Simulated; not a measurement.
## YOF, pressure series

Take YOF (space group P4/nmm, No. 129; a = 3.811 Å, c = 5.421 Å; a cell from a computed database, its experimental status unchecked) as the base.

Cell and atoms are relaxed at each pressure.

Levels (PAW): PBEsol (420 eV, no spin-orbit coupling); HSE06 (420 eV, scalar-relativistic without spin-orbit coupling).

Band gaps by level, all at the geometries relaxed with PBEsol:

| case | PBEsol | HSE06 |
|---|---|---|
| base | 5.03 eV | 6.75 eV |
| pressure −2 GPa | 4.98 eV | 6.69 eV |
| pressure −1 GPa | 5.00 eV | [?] |
| pressure 0.3 GPa | 5.04 eV | 6.76 eV |
| pressure 0.7 GPa | 5.05 eV | [?] |
| pressure 3 GPa | 5.11 eV | [?] |
| pressure 5 GPa | 5.15 eV | 6.89 eV |
| pressure 7.5 GPa | 5.20 eV | [?] |

Complete the table.


- pressure −1 GPa, HSE06: 6.72 eV
- pressure 0.7 GPa, HSE06: 6.77 eV
- pressure 3 GPa, HSE06: 6.83 eV
- pressure 7.5 GPa, HSE06: 6.94 eV

Single points use the geometry relaxed with PBEsol. HSE06 gaps are upper bounds (no full band path). Load acts through the strain it causes; cell and atoms are relaxed under it. Stability against distortions was not tested. No other phases were tried under pressure.
